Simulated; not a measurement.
Consider CaSe in the rock salt structure (space group Fm-3m, No. 225; a = 5.9579 Å). Axes: x, y, z lie along the cube axes.

Calculations: PBE/PAW, no spin-orbit coupling.

Strains are applied to the cell and any free atomic positions relax.

One change was made to it. Results:

| quantity | base | after |
|---|---|---|
| band gap | 2.08 eV | 2.00 eV |
| energy relative to the base (free energy F) | 0 meV/atom | +1.8 meV/atom |
| valence-band top at Γ (three highest levels, from the VBM) | 0.00, 0.00, 0.00 eV | 0.00, -0.08, -0.16 eV |
| smallest direct gap | 3.00 eV | 2.88 eV |

### Question
Which of these changes matches the shifts?
A) tensor shear ε_xy = +1.43 %
B) tensor shear ε_xy = +2.00 %
C) tensor shear ε_xy = +0.86 %
D) tensor shear ε_xy = +0.57 %

### Answer
A, tensor shear ε_xy = +1.43 %. For comparison, the valence-band top at Γ in the other runs: tensor shear ε_xy = +0.57 % gives 0.00, -0.03, -0.06 eV; tensor shear ε_xy = +0.86 % gives 0.00, -0.05, -0.10 eV; tensor shear ε_xy = +2.00 % gives 0.00, -0.12, -0.22 eV.

Whether these cells are dynamically stable was not tested.
